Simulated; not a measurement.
A self-consistent single point of a (001) slab of TaC (cut from a parent of space group no. 225; 8 atoms in the cell) with the program.

Level of theory: PBE (plane waves, PAW).

```yaml
crystal:
  lattice:
    - [3.10045, 0.00000, 0.00000]
    - [-3.10045, 3.10045, 0.00000]
    - [0.00000, 0.00000, 16.70160]
  atoms:
    - { symbol: C, position: [0.00000, 0.50000, 0.43312] }
    - { symbol: C, position: [0.00000, 0.00000, 0.29937] }
    - { symbol: C, position: [0.00000, 0.50000, 0.70063] }
    - { symbol: C, position: [0.00000, 0.00000, 0.56687] }
    - { symbol: Ta, position: [0.00000, 0.00000, 0.43312] }
    - { symbol: Ta, position: [0.00000, 0.50000, 0.29937] }
    - { symbol: Ta, position: [0.00000, 0.00000, 0.70063] }
    - { symbol: Ta, position: [0.00000, 0.50000, 0.56687] }
```

Reference input (self-consistent single point, DFT, PBE, plane waves, default PAW files): kpoints.mp_grid.grid = 10 10 1; hamiltonian.xc = pbe; hamiltonian.pseudopotentials = {kind: paw} (the program's default PAW files); scf.occupations.method = cold; scf.occupations.width = 0.2 eV; efield.axis = 3; efield.dipole_correction = true. This run's input differs from it in these lines:

Input:
```diff
@@ -16,3 +16,3 @@
 kpoints:
-  mp_grid: { grid: [10, 10, 1] }
+  mp_grid: { grid: [12, 12, 1] }
 hamiltonian:
@@ -24,3 +24,3 @@
 scf:
-  occupations: { method: cold, width: 0.2 }
+  occupations: { method: cold, width: 0.3 }
 output:
```

Output (repeated stretches shortened):

```
SCF iter   1: F=—  HF=-40735.094074 eV  |F-HF|=—  |Δ(HF+E_count)|=         —  Δρ=4.70e-3  dr2=1.81e-1  ethr=1.77e-3  p=-0.000 e·Å  D=-6.08e-6 V/Å  ΔV_dip=0.00 eV  dr2_dipole=2.34e-6  V_vac-E_F(+/−)=3.67/3.67 eV  ⟨swp⟩=6.9  Hψ=5265  notcnv=0
all-band conjugate gradients solve this SCF's bands
efield: sawtooth ramp at fractional position 0.9500 (placed from the atoms, in the widest stretch of the axis that holds none …
   [... lines left out ...]
WARN: efield: at this solve's end the planar-averaged density reaches 9.03e-4 e/Å³ inside the ramp window [0.8901, 0.1099] (bound 1e-5 e/Å³) …
SCF 1 converged in 8 iterations: F = -40735.081684 eV  dr2 = 9.94e-9
Stability not checked (fill_not_monotonic)
Free energy (F): -40735.081684 eV
Internal energy: -40735.034533 eV  (E = F + TS)
E sigma→0 (E₀):  -40735.065967 eV
Entropy (-TS):   -0.047151 eV (-5.894 meV/atom)
Fermi energy:    9.520268 eV
Dipole field:    D = -0.000011 V/Å  (p = -0.000010 e·Å, saw-weighted, corrected)
Work function:   Φ+ = withheld (plateau slope 9.5e-2 eV/Å)   Φ− = withheld (plateau slope 9.5e-2 eV/Å)
Levels:          The Fermi level and band energies are counted from a zero that moves with the ramp; work functions are not
   [... lines left out ...]
  atom   2  C     -0.00000000     0.00000000    -1.35459568
  atom   3  C      0.00000000    -0.00000000     1.35395597
  atom   4  C      0.00000000    -0.00000000     1.05696639
  atom   5  Ta     0.00000000     0.00000000     0.01274186
  atom   6  Ta     0.00000000    -0.00000000     1.99396338
  atom   7  Ta    -0.00000000    -0.00000000    -1.99471233
  atom   8  Ta    -0.00000000    -0.00000000    -0.01202173
```

The run converged in 8 iterations. Against the reference run the free energy hardly moves (within 1 meV/atom) and the largest force goes from 2.034 to 1.995 eV/Å.

The starting cell comes from a database of computed structures (which also holds hypothetical and non-ambient phases and stackings), without a prior relaxation at this level. The slab is cut from that crystal, and its faces are unrelaxed. Its lattice was rescaled in the plane by a random factor within 2.5 % of one. Spin polarisation is off. Forces in this geometry exceed 1 eV/Å.
